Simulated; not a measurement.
Take InAs in the zinc blende structure (space group F-43m, No. 216; a = 6.0869 Å) as the base.

Now apply this change: full substitution In → Al; the structure is relaxed again.

Levels (PAW): PBEsol (420 eV, no spin-orbit coupling); r2SCAN (500 eV, no SOC); HSE06 (420 eV, no spin-orbit coupling).

At the geometry relaxed with PBEsol, these levels gave the following band gaps, in shuffled order: (a) 1.34 eV, (b) 2.09 eV, (c) 1.81 eV.

**Question.** Match each gap to its level.

**Answer.** (a) PBEsol; (b) HSE06; (c) r2SCAN.

Single points use the geometry relaxed with PBEsol. HSE06 was sampled on its mesh, a few special points and the semilocal edge points, so its gap is an upper bound. No phonon test of stability was made. The final runs are not spin-polarised.
